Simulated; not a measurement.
Starting structure for the (100) surface of rock-salt TiN, Mg on half the Ti sites of the top plane, c(2x2) (bottom of the slab: a bare face, its two planes held).

```
CELL_PARAMETERS angstrom
      3.00301     3.00301     0.00000
     -3.00301     3.00301     0.00000
      0.00000     0.00000    27.00000
ATOMIC_POSITIONS crystal
  N  0.00000 0.00000 0.30444
  N  0.50000 0.50000 0.30444
  Ti 0.50000 0.00000 0.30444
  Ti 0.00000 0.50000 0.30444
  N  0.50000 0.00000 0.38309
  N  0.00000 0.50000 0.38309
  Ti 0.00000 0.00000 0.38309
  Ti 0.50000 0.50000 0.38309
  N  0.00000 0.00000 0.46173
  N  0.50000 0.50000 0.46173
  Ti 0.50000 0.00000 0.46173
  Ti 0.00000 0.50000 0.46173
  N  0.50000 0.00000 0.54038
  N  0.00000 0.50000 0.54038
  Ti 0.00000 0.00000 0.54038
  Ti 0.50000 0.50000 0.54038
  N  0.00000 0.00000 0.61903
  N  0.50000 0.50000 0.61903
  Ti 0.50000 0.00000 0.61903
  Ti 0.00000 0.50000 0.61903
  N  0.50000 0.00000 0.69556
  N  0.00000 0.50000 0.69556
  Mg 0.00000 0.00000 0.69556
  Ti 0.50000 0.50000 0.69556
```

Calculation: PBE (plane waves to 420 eV, PAW).

Slab: 24 atoms, 10.6 Å thick at the start with caps and adatoms (thin: gaps and levels are the slab's own); k 9x9x1, smearing 0.1 eV, dipole-corrected; 8 atoms held, the rest relaxed; held to the start's symmetry, so lower structures may exist; no spin, no spin-orbit, no U. Held atoms (counted from 1): 1, 2, 3, 4, 5, 6, 7, 8.

Q: Which atoms move most when this structure relaxes, how far, and what energy is gained?

A: the energy falls by 0.23 eV. It is one candidate, not shown to be the stable structure of the face. Moves over a fifth of the largest (Å, atoms counted from 1):

```tsv
atom	Δx	Δy	Δz
Mg23	0.00	0.00	0.18
Ti24	0.00	0.00	-0.07
Ti16	0.00	0.00	0.06
N21	0.00	0.00	0.06
N22	0.00	0.00	0.06
N17	0.00	0.00	-0.04
Ti19	0.00	0.00	0.04
Ti20	0.00	0.00	0.04
```

Path of the relaxation:

```json
[
 {"step": "1", "E − E_final (eV)": "0.233", "largest force component (eV/Å)": "1.963"},
 {"step": "2", "E − E_final (eV)": "0.076", "largest force component (eV/Å)": "0.817"},
 {"step": "3", "E − E_final (eV)": "0.010", "largest force component (eV/Å)": "0.285"},
 {"step": "4", "E − E_final (eV)": "0.004", "largest force component (eV/Å)": "0.156"},
 {"step": "5", "E − E_final (eV)": "0.000", "largest force component (eV/Å)": "0.066"},
 {"step": "6", "E − E_final (eV)": "0.000", "largest force component (eV/Å)": "0.012"},
 {"step": "7", "E − E_final (eV)": "0.000", "largest force component (eV/Å)": "0.013"}
]
```
